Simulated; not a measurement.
## CdS: electrons 2.0×10^21 cm⁻³

The reference is CdS in the wurtzite structure (space group P6_3mc, No. 186; a = 4.196 Å, c = 6.830 Å).

Modification: 0.208 electrons added to each cell, a density of 2.0×10^21 cm⁻³, with a uniform compensating background at fixed cell and a 300 K Fermi–Dirac width.

All numbers come from plane-wave PAW DFT at the PBE level (unnamed code 420 eV), no spin-orbit coupling. Γ-centred 16×16×9 mesh, Fermi–Dirac width 0.0259 eV.

The gap between the host's bands drops by 0.06 eV to 1.05 eV and the gap character remains direct at Γ. The Fermi level relative to the doped band's edge (positive inside the band; to 0.05 eV) amounts to +1.65 eV.

Final structure:

```
CdS
1.0
    4.19618     0.00000     0.00000
   -2.09809     3.63400     0.00000
    0.00000     0.00000     6.82953
Cd S
2 2
Direct
  0.33333   0.66667   0.99923
  0.66667   0.33333   0.49923
  0.33333   0.66667   0.37557
  0.66667   0.33333   0.87557
```
Cell charge -0.208286.

Carriers are added with a uniform compensating background; total energy and stress of such cells depend on the potential's zero and are not compared; many-body gap narrowing is missing at this level. Whether these cells are dynamically stable was not tested.
